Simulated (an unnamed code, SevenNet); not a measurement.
For VSi2 (run here as P6₄22, No. 181, and with r²SCAN+rVV10 as its mirror image P6₂22, No. 180, which has the same lattice constants at a given level), the machine-learned potential SevenNet-0 (trained on PBE and PBE+U data) gives:

- lattice constant a = 4.563 Å
- c axis length = 6.390 Å

What does r²SCAN+rVV10 (PAW; the unnamed code) give for the same quantities?


- lattice constant a: 4.523 Å (shrinks by 0.9 %)
- lattice parameter c: 6.318 Å (shrinks by 1.1 %)

Changes are worked out from the printed values.

Unless a cell is named, each level is at its own relaxed cell (SevenNet-0 12.80, r²SCAN+rVV10 12.44 Å³/atom).

The crystal itself was run without spin with r²SCAN+rVV10; a magnetic state was not tried in these runs.

The unnamed code's density-functional and Hartree–Fock values are scalar-relativistic unless marked +SOC, with PAW data made under PBE.
